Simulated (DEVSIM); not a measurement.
Structure: Schottky contact on p-type In0.49Ga0.51P, at 300 K.

```csv
layer (left to right),material,thickness (μm),Na (cm⁻³),τn (s),τp (s)
1,In0.49Ga0.51P,3.40,8.1e16,6.6e-9,6.6e-9
2,In0.49Ga0.51P,17.0,8.5e17,6.6e-9,6.6e-9
```

Left contact: Schottky, work function 4.9 eV, emission velocity 3e6 cm/s. Right contact: ohmic. Voltage is applied to the left contact. Recombination: SRH at mid-gap, Auger. Mobility is μmin + (μ − μmin)/(1 + (N/Nref)^α).

The device is made up for the run: typed textbook-type constants, with dimensions and the other settings drawn at random. Values at 300 K.

| parameter | In0.49Ga0.51P |
|---|---|
| gap (eV) | 1.89 |
| affinity (eV) | 4 |
| permittivity | 11.8 |
| Nc (cm⁻³) | 9e17 |
| Nv (cm⁻³) | 1.3e19 |
| μn (cm²/Vs) | 1500 |
| μp (cm²/Vs) | 80 |
| μn,min | 400 |
| μp,min | 15 |
| Nref,n | 2e16 |
| Nref,p | 1.5e17 |
| αn | 0.7 |
| αp | 0.8 |
| Cn (cm⁶/s) | 3e-30 |
| Cp (cm⁶/s) | 3e-30 |

Model (solved in DEVSIM): 1D drift-diffusion, Boltzmann statistics, complete ionisation; no tunnelling, impact ionisation, image-force lowering or self-heating. Metal contacts follow the ideal Schottky-Mott rule: no Fermi-level pinning, no interface dipoles.

Base results: dark forward voltage at 100 A/cm² (V) 0.818; potential step across the device at zero bias (V) 0.919; dark forward voltage at 1 A/cm² (V) 0.601.

### Question
What follows from this one change: thickness of layer 2 17 → 29 μm?

### Answer
dark forward voltage at 100 A/cm² 0.818 → 0.848 V; potential step across the device at zero bias little changed (0.919 V); dark forward voltage at 1 A/cm² little changed (0.601 V).

### Question
What follows from this one change: thickness of layer 1 3.4 → 10 μm?

### Answer
dark forward voltage at 100 A/cm² 0.818 → 0.909 V; potential step across the device at zero bias little changed (0.919 V); dark forward voltage at 1 A/cm² little changed (0.602 V).

### Question
What follows from this one change: metal work function 4.9 → 4.95 eV?

### Answer
dark forward voltage at 100 A/cm² 0.818 → 0.768 V; potential step across the device at zero bias 0.919 → 0.869 V; dark forward voltage at 1 A/cm² 0.601 → 0.551 V.

### Question
What follows from this one change: constant mobility in place of the doping-dependent one?

### Answer
dark forward voltage at 100 A/cm² 0.818 → 0.771 V; potential step across the device at zero bias little changed (0.919 V); dark forward voltage at 1 A/cm² 0.601 → 0.597 V.
